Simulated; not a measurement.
## How the lattice parameter c of SnSeS (P3m1, No. 156, 3 atoms in the cell; start mp-1218912) moves with the method

No measured value is used here.

```csv
level (code),value (Å)
PBEsol,6.108
PBE-D3(BJ),5.912
r²SCAN,6.395
r²SCAN+rVV10,6.099
```

PBE-D3(BJ): the relaxation could not lower the start's symmetry, so the cell can be a saddle point above a distorted one. Cutoffs differ between the levels. The program's density-functional and Hartree–Fock values are scalar-relativistic unless marked +SOC, with PAW data made under PBE.

A start named mp-… is a Materials Project structure, which need not be a measured phase.

The program is a quantum-chemistry and plane-wave code.
